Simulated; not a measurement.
Step 2 of the relaxation of Mn on the Ga site in zinc-blende GaSb, charge 0: positions (Å) and forces (eV/Å). Computed with PBE, PAW (plane waves to 420 eV). 2×2×2 shifted k-points, spin-polarised from a moment of 4 μB. The relaxation began from host sites, with small random moves. Other starts of this defect can end lower.

```
64
Lattice="12.4252 0.0000 0.0000 0.0000 0.0000 -12.4252 0.0000 12.4252 0.0000" Properties=species:S:1:pos:R:3:forces:R:3 pbc="T T T"
Mn     0.0169    -0.0117    -0.0073   -0.2794   -0.4279    0.0709
Ga    -0.0313     3.0930    -3.1135    0.1064    0.0902   -0.0400
Ga     3.0896     3.0820     0.0170    0.0726    0.1257   -0.0564
Ga     3.0997    -0.0492    -3.1016    0.0100    0.1115    0.0555
Sb     1.5474     4.6474    -1.5588   -0.0333    0.0065    0.0432
Sb     1.5624     1.5400    -4.6497   -0.0724    0.0129    0.0472
Sb     4.6523     1.5370    -1.5505   -0.0687    0.0171   -0.0420
Sb     4.6619     4.6636    -4.6491   -0.0653   -0.0566   -0.0394
Ga     0.0002     6.2194     0.0042    0.0077   -0.0047   -0.0302
Ga     0.0507     9.3567    -3.0861   -0.1251   -0.1375   -0.1288
Ga     3.0831     9.3488    -0.0402    0.2349   -0.1601    0.2442
Ga     3.0964     6.2131    -3.0958    0.0363    0.0138   -0.0269
Sb     1.5377    10.8843    -1.5023    0.0480    0.1712   -0.2781
Sb     1.5538     7.7700    -4.6693    0.0406    0.0306    0.1232
Sb     4.6561     7.7773    -1.5433   -0.0129    0.0039   -0.0831
Sb     4.6710    10.8691    -4.6646   -0.0504   -0.0148    0.0555
Ga    -0.0059     0.0091    -6.2057   -0.0270   -0.0209   -0.0249
Ga     0.0240     3.0830    -9.3320    0.0079    0.1484   -0.0484
Ga     3.0933     3.0969    -6.2067    0.0765    0.1107    0.0349
Ga     3.0758     0.0280    -9.3403   -0.0301    0.0138   -0.0182
Sb     1.5582     4.6779    -7.7598   -0.0527   -0.1195   -0.0782
Sb     1.4778     1.5091   -10.9654    0.4212    0.2742    0.5441
Sb     4.6527     1.5544    -7.7593   -0.0425   -0.0122   -0.0836
Sb     4.6724     4.6663   -10.8792   -0.1519   -0.0688    0.0209
Ga    -0.0006     6.2238    -6.2068   -0.0116    0.0521   -0.1050
Ga    -0.0419     9.3362    -9.3211    0.0993   -0.0162    0.0562
Ga     3.1087     9.3311    -6.2030   -0.0206   -0.0557   -0.1242
Ga     3.0904     6.2240    -9.3407    0.0269    0.0409   -0.0266
Sb     1.5465    10.8794    -7.7650   -0.0346    0.0117   -0.0501
Sb     1.5407     7.8122   -10.8846    0.0067   -0.1445    0.0602
Sb     4.6490     7.7676    -7.7724   -0.0030    0.0033    0.0322
Sb     4.6464    10.8864   -10.8769   -0.0189   -0.0340   -0.0145
Ga     6.2095     0.0075     0.0005    0.1148   -0.0307    0.0344
Ga     6.2077     3.0961    -3.0943    0.0066    0.0321   -0.0538
Ga     9.3330     3.0896    -0.0538   -0.0322    0.0016    0.0095
Ga     9.3421     0.0410    -3.0971   -0.0231    0.0196    0.0234
Sb     7.7335     4.6863    -1.5429    0.2373   -0.1626   -0.1170
Sb     7.7552     1.5466    -4.6782    0.0722    0.0887    0.1674
Sb    10.9651     1.5028    -1.5125   -0.4293    0.2777   -0.2326
Sb    10.8697     4.6921    -4.6681    0.0017   -0.1949    0.0905
Ga     6.2075     6.2300     0.0015    0.0134    0.0988    0.1176
Ga     6.2128     9.3411    -3.0943    0.1323   -0.0463    0.0806
Ga     9.3486     9.3510     0.0439   -0.2576   -0.2200   -0.2205
Ga     9.3388     6.2216    -3.0855   -0.0720    0.1037    0.0783
Sb     7.8051    10.8987    -1.5445   -0.1443   -0.0760    0.0130
Sb     7.7642     7.7659    -4.6375    0.0189    0.0346   -0.0853
Sb    10.8957     7.8170    -1.5413   -0.0534   -0.1627   -0.0227
Sb    10.8716    10.8831    -4.6295    0.1019    0.0169   -0.0838
Ga     6.1984    -0.0046    -6.2068    0.0177    0.0268   -0.0866
Ga     6.2049     3.0878    -9.3313    0.1296    0.0120   -0.0062
Ga     9.3329     3.0990    -6.2022   -0.0763    0.0907   -0.0771
Ga     9.3282    -0.0495    -9.3095   -0.0419    0.1433    0.0066
Sb     7.7706     4.6446    -7.7742   -0.0361    0.0573    0.0478
Sb     7.8026     1.5412   -10.8794   -0.1041    0.0071    0.0343
Sb    10.8749     1.5658    -7.7793    0.0038   -0.1686    0.0370
Sb    10.8681     4.6347   -10.8950    0.0697    0.0811    0.0926
Ga     6.2058     6.2153    -6.2135    0.0890   -0.0222   -0.0255
Ga     6.2003     9.3271    -9.3180    0.0168   -0.0261   -0.0290
Ga     9.3223     9.3377    -6.1970   -0.0786   -0.0783    0.1169
Ga     9.3327     6.2087    -9.3241    0.0013   -0.0535    0.0427
Sb     7.7514    10.8668    -7.7431    0.0001    0.0145   -0.0589
Sb     7.7800     7.7732   -10.8604   -0.0903    0.0051   -0.0598
Sb    10.8614     7.7839    -7.7473    0.0312   -0.1251   -0.0613
Sb    10.8711    10.8753   -10.8964    0.2867    0.2903    0.1378
```

The cell's energy here lies 0.14 eV above the relaxed end, reached after 4 steps.
